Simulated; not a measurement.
Given:

```yaml
crystal:
  lattice:
    - [0.01623, 2.85129, 2.85129]
    - [2.85129, 0.01623, 2.85129]
    - [2.85129, 2.85129, 0.01623]
  atoms:
    - { symbol: Al, position: [0.99960, 0.99960, 0.99960] }
    - { symbol: As, position: [0.75040, 0.75040, 0.75040] }
```

The numbers are results of r2SCAN with spin-orbit coupling, rigid bands (plane waves, PAW), not measurements. Condition of this run: uniaxial stress along [111] of -1 GPa (compression positive) (the target of the relaxation). Geometry: cell and atoms relaxed with r2SCAN, then loaded as said.

Problem. What conductivity effective mass (n e² τ/σxx, with x along a cube axis) do dilute holes have at 300 K?

Solution. 0.57 mₑ. This is not the mass in every direction: under this stress holes are heavier along [111] than across it.

Problem. Predict the dilute electrons' conductivity mass at 300 K, again from σxx.

Solution. 0.33 mₑ. Electrons are slightly lighter along [111] than across it.

Problem. And the band gap?

Solution. 1.70 eV at this level; semilocal functionals usually fall short of the measured gap.

Rigid bands, one relaxation time for all states, no polarons.
